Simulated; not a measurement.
CsCl-type MnPd

The numbers are results of PBE (plane waves, PAW), not measurements.

Run with plane-wave cutoff 520 eV, spin-polarised with parallel moments, scalar-relativistic PAW data made under PBE.

Cell: relaxed at this level.

- lattice parameter a = 3.122 Å

Note: the magnetic order was assumed, not searched for or taken from measurement; the relaxation could not lower the start's symmetry, so the cell can be a saddle point above a distorted one.

Computed values are for the static lattice.

It cost very roughly 60 core-seconds of CPU time.

The program is an electronic-structure code.
